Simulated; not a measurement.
Results of r²SCAN (plane waves, PAW) for CdSiAs₂ (I-42d, No. 122, 8 atoms in the cell; start mp-3078).

Input file:

Input:
```yaml
crystal:
  lattice:
    - [-2.9378187362, 2.9378187362, 5.4350064637]
    - [2.9378187362, -2.9378187362, 5.4350064637]
    - [2.9378187362, 2.9378187362, -5.4350064637]
  atoms:
    - { symbol: Cd, position: [0.75, 0.25, 0.5] }
    - { symbol: Cd, position: [0.0, 0.0, 0.0] }
    - { symbol: Si, position: [0.25, 0.75, 0.5] }
    - { symbol: Si, position: [0.5, 0.5, 0.0] }
    - { symbol: As, position: [0.5845653591, 0.125, 0.9595653591] }
    - { symbol: As, position: [0.875, 0.8345653591, 0.4595653591] }
    - { symbol: As, position: [0.1654346409, 0.625, 0.0404346409] }
    - { symbol: As, position: [0.375, 0.4154346409, 0.5404346409] }
basis:
  ecutwfc: 560
  ecutrho_ratio: 4
  xc_grid: 3
kpoints:
  mp_grid: { grid: [8, 8, 8] }
hamiltonian:
  xc: r2scan
  dispersion: none
  pseudopotentials: { paw: { folder: ./paw }, kind: paw }
scf:
  occupations: { method: fermi_dirac, width: 0.01 }
output:
  forces: true
  stress: true
  eigenvalues: true
relax:
  f_tol: 0.004
  escape_saddle: false
  max_steps: 80
  cell: { stress_tol: 0.02, fix: [volume] }
```

Output (set-up and result lines):

```
Relaxation: its limit of steps is 80 (relax.max_steps)
Crystal: 8 atoms, lattice volume = 187.633 Å³
Basis set: ecut = 560 eV, 5633 PW (Γ), exchange–correlation on 162×162×162 points (27 copies of the dense FFT grid, shifted against one another)
Bands: 65, of which v1, the nominal top of the filled ones, is band 54 counted from 1 (53 counted from 0)
Symmetry: 8 space group operations
Space group: I-42d (ITA 122), of the structure as read, at distance tolerance 5.7e-5 Å
k-points: 59 of 512 (time reversal used)
Initial density: superposition of atomic densities (chi_scale 0.1, normalization cell, long waves kept (reshape's long-wave potential 0.02 eV rms))
Functional: x = r2scan, c = r2scan; τ floored in thin density (d = 2e-4 eV/Å³)
SCF iter   1: F=—  HF=-37274.615769 eV  |F-HF|=—  |Δ(HF+E_count)|=         —  Δρ=3.88e-2  dr2=2.33e0  dr2_τ=3.06e-2
SCF iter   2: F=—  HF=-37274.537032 eV  |F-HF|=—  |Δ(HF+E_count)|=   7.87e-2  Δρ=2.11e-2  dr2=6.48e-1  dr2_τ=1.54e-2
  ...
SCF 1 converged in 9 iterations: F = -37274.615313 eV  dr2 = 3.68e-9
Crystal: 8 atoms, lattice volume = 187.633 Å³
Initial density: handed on by an earlier stage of this run
SCF 2 converged in 5 iterations: F = -37274.615474 eV  dr2 = 1.30e-8
Crystal: 8 atoms, lattice volume = 187.633 Å³
SCF 3 converged in 4 iterations: F = -37274.615478 eV  dr2 = 4.15e-10
Crystal: 8 atoms, lattice volume = 187.633 Å³
SCF iter   3: F=—  HF=-37274.615480 eV  |F-HF|=—  |Δ(HF+E_count)|=   1.46e-9  Δρ=7.10e-7  dr2=1.18e-10  dr2_τ=7.31e-11
SCF iter   4: F=-37274.615480 eV  HF=-37274.615480 eV  |F-HF|=1.46e-11  |Δ(HF+E_count)|=  3.57e-10  Δρ=6.74e-8  dr2=8.17e-12  dr2_τ=8.31e-13
SCF 4 converged in 4 iterations: F = -37274.615480 eV  dr2 = 8.17e-12
SCF converged after 4 iterations
Free energy (F): -37274.615480 eV
Internal energy: -37274.615480 eV  (E = F + TS)
E sigma→0 (E₀):  -37274.615480 eV
Fermi energy:    8.852172 eV
--- Forces (eV/Å), atoms counted from 1 ---
  atom   1  Cd     0.00000000    -0.00000000     0.00000000
  atom   2  Cd     0.00000000     0.00000000     0.00000000
  atom   3  Si    -0.00000000     0.00000000    -0.00000000
  atom   4  Si     0.00000000    -0.00000000    -0.00000000
  atom   5  As     0.00000000    -0.00081733     0.00000000
  atom   6  As    -0.00081733     0.00000000    -0.00000000
  atom   7  As    -0.00000000     0.00081733    -0.00000000
  atom   8  As     0.00081733    -0.00000000    -0.00000000
--- Stress (GPa, compression-positive) ---
        1.445059      -0.000000       0.000000
       -0.000000       1.445059      -0.000000
       -0.000000      -0.000000       1.441436
  P = ⅓ Tr σ = 1.4439 GPa (14.439 kbar)
```

The cell is one volume of an energy–volume scan, off the minimum.

The PAW data were made under PBE.

Note: the relaxation could not lower the start's symmetry, so the cell can be a saddle point above a distorted one.

A start named mp-… is a Materials Project structure, which need not be a measured phase.
